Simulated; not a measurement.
Electronic density of states of amorphous In$_{24}$O$_{37}$Mg, density 6.41 g/cm³, on a 2×2×2 Γ-centred mesh with a Gaussian width of 0.1 eV; energies count from the Fermi level, whose place inside the gap is arbitrary. Cell and mesh are small, so fine structure isn't converged. The empty stretch from about 0.3 to 1.2 eV is no second gap but an artefact of the coarse mesh: the lowest empty band runs through it between the zone centre and the other mesh points. All values below come from PBE, scalar-relativistic without spin-orbit coupling (plane waves to 420 eV, PAW). Sampling: a 2×2×2 Γ-centred mesh; Fermi-Dirac width 0.02 eV; no spin polarisation. At PBE the levels at the filled edge of the gap are localised (band-tail or defect states), and the nearest spread-out levels lie 0.6 eV apart at the zone centre. This spacing is smaller than the lowest empty band's dispersion over the mesh, so it is a value of this cell and mesh.

It comes from a melt-quench run on a machine-learned potential (CHGNet), relaxed afterwards by DFT. O atoms were pushed apart under 1.9 Å during the dynamics, to hinder bonds among them. The hot cell started wider than the set density and was brought back towards it in steps. It is the lowest in DFT energy of 2 quenches. It is a model cell: composition and starting density were chosen by hand, and all elements were melted together. No dispersion term was used. Its density started from a set value of 6.41 and ended at 6.41 g/cm³. The simulated quench (nominally 280 K/ps over its main leg) is rapid and tends to freeze in more defects than a deposited or slowly cooled glass has. Values belong to this one cell and scatter from quench to quench. The volume was held where the preparation left it and the shape relaxed, at a PBE pressure of -1.1 GPa (tension). Stress components on the final sampling reach 1.2 GPa.

```tsv
E - EF (eV)	states/(eV atom)
-12.00	0.83
-11.90	0.72
-11.80	0.50
-11.70	0.48
-11.60	0.34
-11.50	0.10
-11.40	0.01
-11.30	0.00
-11.20	0.00
-11.10	0.00
-11.00	0.00
-10.90	0.00
-10.80	0.00
-10.70	0.00
-10.60	0.00
-10.50	0.00
-10.40	0.00
-10.30	0.00
-10.20	0.00
-10.10	0.00
-10.00	0.00
-9.90	0.00
-9.80	0.00
-9.70	0.00
-9.60	0.00
-9.50	0.00
-9.40	0.00
-9.30	0.00
-9.20	0.00
-9.10	0.00
-9.00	0.00
-8.90	0.00
-8.80	0.00
-8.70	0.00
-8.60	0.00
-8.50	0.00
-8.40	0.00
-8.30	0.00
-8.20	0.00
-8.10	0.00
-8.00	0.00
-7.90	0.00
-7.80	0.00
-7.70	0.00
-7.60	0.00
-7.50	0.00
-7.40	0.00
-7.30	0.00
-7.20	0.00
-7.10	0.00
-7.00	0.00
-6.90	0.00
-6.80	0.00
-6.70	0.00
-6.60	0.00
-6.50	0.00
-6.40	0.00
-6.30	0.00
-6.20	0.00
-6.10	0.00
-6.00	0.00
-5.90	0.03
-5.80	0.17
-5.70	0.35
-5.60	0.44
-5.50	0.44
-5.40	0.47
-5.30	0.53
-5.20	0.53
-5.10	0.52
-5.00	0.46
-4.90	0.43
-4.80	0.43
-4.70	0.42
-4.60	0.37
-4.50	0.35
-4.40	0.35
-4.30	0.25
-4.20	0.21
-4.10	0.30
-4.00	0.40
-3.90	0.51
-3.80	0.56
-3.70	0.51
-3.60	0.55
-3.50	0.62
-3.40	0.60
-3.30	0.58
-3.20	0.60
-3.10	0.64
-3.00	0.61
-2.90	0.62
-2.80	0.69
-2.70	0.75
-2.60	0.71
-2.50	0.67
-2.40	0.73
-2.30	0.85
-2.20	0.80
-2.10	0.73
-2.00	0.77
-1.90	0.84
-1.80	0.89
-1.70	0.91
-1.60	0.85
-1.50	0.87
-1.40	0.94
-1.30	0.95
-1.20	0.96
-1.10	1.04
-1.00	1.09
-0.90	1.04
-0.80	1.07
-0.70	1.07
-0.60	0.91
-0.50	0.66
-0.40	0.47
-0.30	0.32
-0.20	0.21
-0.10	0.14
0.00	0.04
0.10	0.02
0.20	0.01
0.30	0.00
0.40	0.00
0.50	0.00
0.60	0.00
0.70	0.00
0.80	0.00
0.90	0.00
1.00	0.00
1.10	0.00
1.20	0.00
1.30	0.01
1.40	0.06
1.50	0.10
1.60	0.06
1.70	0.01
1.80	0.00
1.90	0.02
2.00	0.06
2.10	0.08
2.20	0.09
2.30	0.10
2.40	0.12
2.50	0.08
2.60	0.03
2.70	0.03
2.80	0.04
2.90	0.07
3.00	0.09
3.10	0.11
3.20	0.12
3.30	0.13
3.40	0.15
3.50	0.22
3.60	0.25
3.70	0.22
3.80	0.18
3.90	0.21
4.00	0.30
4.10	0.29
4.20	0.27
4.30	0.26
4.40	0.28
4.50	0.29
4.60	0.30
4.70	0.39
4.80	0.43
4.90	0.38
5.00	0.28
5.10	0.27
5.20	0.32
5.30	0.35
5.40	0.28
5.50	0.23
5.60	0.21
5.70	0.16
5.80	0.15
5.90	0.18
6.00	0.23
6.10	0.26
6.20	0.22
6.30	0.26
6.40	0.28
6.50	0.32
6.60	0.30
6.70	0.26
6.80	0.31
6.90	0.35
7.00	0.33
7.10	0.32
7.20	0.34
7.30	0.35
7.40	0.29
7.50	0.26
7.60	0.29
```

The level gap on this mesh is 0.24 eV; the broadening fills part of it in the curve.
